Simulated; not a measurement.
A structure of bcc V (1 1 1) on wurtzite CdS (0 0 1) (film strained to the substrate, started from cuts of the bulks and a machine-learned relaxation; slabs Cd4S4 and V12, which can lie off the formulas) off equilibrium:

```yaml
crystal:
  lattice:
    - [4.19632, 0.00000, 0.08993]
    - [2.09816, 3.63412, 0.14686]
    - [-0.32041, 1.06328, 23.78814]
  atoms:
    - { symbol: Cd, position: [0.12842, 0.45634, 0.07241] }
    - { symbol: Cd, position: [0.67672, 0.66178, 0.21200] }
    - { symbol: S, position: [0.33534, 0.34645, 0.17446] }
    - { symbol: S, position: [0.40015, 0.97180, 0.99294] }
    - { symbol: Cd, position: [0.34826, 0.25742, 0.35462] }
    - { symbol: Cd, position: [0.64226, 0.53722, 0.51203] }
    - { symbol: S, position: [0.30522, 0.22292, 0.46538] }
    - { symbol: S, position: [0.67486, 0.60808, 0.32010] }
    - { symbol: V, position: [0.99291, 0.82983, 0.59980] }
    - { symbol: V, position: [0.32006, 0.17801, 0.56777] }
    - { symbol: V, position: [0.34165, 0.12779, 0.67438] }
    - { symbol: V, position: [0.66683, 0.47957, 0.63571] }
    - { symbol: V, position: [0.69103, 0.42591, 0.74791] }
    - { symbol: V, position: [0.01638, 0.77666, 0.71163] }
    - { symbol: V, position: [0.03907, 0.72295, 0.82326] }
    - { symbol: V, position: [0.36554, 0.07448, 0.78498] }
    - { symbol: V, position: [0.38496, 0.02235, 0.89478] }
    - { symbol: V, position: [0.71205, 0.37191, 0.85948] }
    - { symbol: V, position: [0.72825, 0.31739, 0.97146] }
    - { symbol: V, position: [0.05752, 0.66863, 0.93492] }
```

All values below come from PBE (plane waves to 420 eV, PAW). Scalar-relativistic, without spin–orbit coupling; the runs are not spin-polarised. Its k-point mesh 9×9×1, Fermi–Dirac width 0.05 eV.

Problem. What forces act on the atoms (eV/Å, in the order given), and what is the pressure?

Solution. 
```csv
atom,Fx,Fy,Fz
Cd1,-0.114,0.327,-0.400
Cd2,-0.002,0.010,-0.137
S3,-0.058,-0.012,0.479
S4,0.055,-0.367,-0.767
Cd5,0.002,0.010,0.129
Cd6,0.040,-0.007,-0.227
S7,-0.027,0.031,-0.072
S8,-0.033,0.003,0.108
V9,-0.001,-0.017,0.555
V10,0.044,-0.042,0.341
V11,-0.003,0.002,0.075
V12,0.011,0.009,-0.457
V13,-0.016,0.001,-0.074
V14,0.006,0.007,-0.241
V15,-0.014,-0.021,-0.004
V16,-0.024,0.001,0.129
V17,-0.049,-0.030,-0.363
V18,-0.022,-0.006,0.174
V19,0.191,0.099,0.101
V20,0.013,0.002,0.650
```

Pressure: -0.29 GPa.
